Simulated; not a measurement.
Base system: TlBiS$_{2}$ (space group R-3m, No. 166; a = 4.157 Å, c = 22.334 Å (hexagonal axes)). Axes: x lies along a and z along c of the hexagonal cell.

Calculations: DFT with PBE, PAW potentials and a 420 eV plane-wave cutoff, no spin-orbit coupling.

Strains are applied to the cell and any free atomic positions relax.

One change was made to it. Results:

The valence-band top at Γ (three highest levels, from the VBM) goes from 0.00, -1.44, -1.44 eV to 0.00, -1.49, -1.55 eV; the electron mass becomes 0.16 mₑ along x, 0.14 mₑ along y, 0.20 mₑ along z (at Γ) (base: 0.21 mₑ along c, 0.15 mₑ across (at Γ)); the energy goes up by 2.2 meV/atom; the gap character remains direct at Γ.

### Question
Which change produced these results?
A. uniaxial strain ε_xx = −0.60 %
B. uniaxial strain ε_xx = −1.80 %
C. uniaxial strain ε_xx = −2.40 %
D. uniaxial strain ε_xx = −1.20 %

### Answer
B, uniaxial strain ε_xx = −1.80 %. For comparison, the valence-band top at Γ in the other runs: uniaxial strain ε_xx = −1.20 % gives 0.00, -1.47, -1.51 eV; uniaxial strain ε_xx = −2.40 % gives 0.00, -1.50, -1.59 eV; uniaxial strain ε_xx = −0.60 % gives 0.00, -1.45, -1.47 eV.

With Bi and Tl present, leaving out spin-orbit coupling can change the band edges. Effective masses come from finite differences of ±0.01 Å⁻¹. No phonon test of stability was made. k-point labels follow each cell's own Brillouin zone.
